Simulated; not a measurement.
Consider the following.

```
MgS
1.0
    0.03739     2.61484     2.61484
    2.61484     0.03739     2.61484
    2.65224     2.65224     0.00000
Mg S
1 1
Cartesian
  0.00000   0.00000   0.00000
  2.65224   2.65224   2.61484
```

No spin polarisation.

Calculations: PBE, PAW, 420 eV (no spin-orbit coupling). Γ-centred 11×11×11 mesh, Fermi–Dirac width 0.05 eV.

Predict the valence-band top at Γ (three highest levels, from the VBM).

0.00, -0.13, -0.26 eV.

What gap character does the calculation give?

Indirect, Γ → X.

The cells carry an imposed strain or load. No phonon test of stability was made. The cell was made from MgS in the rock salt structure (space group Fm-3m, No. 225) by this change: tensor shear ε_xy = +1.43 %.
